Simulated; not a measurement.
The parent structure is MgO in the rock salt structure (space group Fm-3m, No. 225; a = 4.2141 Å).

The values are results of PBEsol (plane waves to 420 eV, PAW, without spin-orbit coupling), not measurements.

Before the change:

Gap between the host's bands: 4.62 eV

The change: 0.374 holes added to each cell, a density of 2.0×10^22 cm⁻³, with a uniform compensating background at fixed cell and a 300 K Fermi–Dirac width.

Task: How does this affect the Fermi level from band edge?

Result: The Fermi level relative to the doped band's edge (positive inside the band; to 0.05 eV) is +0.40 eV.

Task: What happens to the gap between the host's bands?

Result: The gap between the host's bands goes up by 0.69 eV, from 4.62 eV to 5.31 eV.

Carriers are added with a uniform compensating background; total energy and stress of such cells depend on the potential's zero and are not compared; many-body gap narrowing is missing at this level. The runs are not spin-polarised, though holes this dense in oxygen 2p bands can order magnetically, which would shift the Fermi level and the bands. No symmetry-breaking start was tried either, so stability is untested.

The program is a first-principles code.
